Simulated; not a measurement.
Take BeTe in the zinc blende structure (space group F-43m, No. 216; a = 5.605 Å) as the base. Axes: x, y, z lie along the cube axes.

It is then changed as follows: a pure shear with ε_yz = ε_zy = -0.0197, atoms relaxed at fixed cell.

Levels (PAW, earlier PAW set): PBEsol (420 eV, spin-orbit coupling left out); HSE06+SOC (420 eV, with spin-orbit coupling).

The geometry is relaxed with PBEsol.

| Property | Result |
|---|---|
| PBEsol band gap | 1.58 eV |
| PBEsol valence-band top at Γ | 0.00, -0.19, -0.33 eV |

With HSE06+SOC at the same geometry, the band gap increases by 0.52 eV, from 1.58 eV to 2.10 eV; the valence-band top at Γ (three highest Kramers pairs, from the VBM) changes from 0.00, -0.19, -0.33 eV to 0.00, -0.21, -1.14 eV.

Single points use the geometry relaxed with PBEsol. HSE06 gaps are upper bounds (no full band path). The spin-orbit shifts are approximate. Spin-orbit coupling, missing from the scalar runs, can matter with Te. The cells carry an imposed strain or load. No phonon test of stability was made.
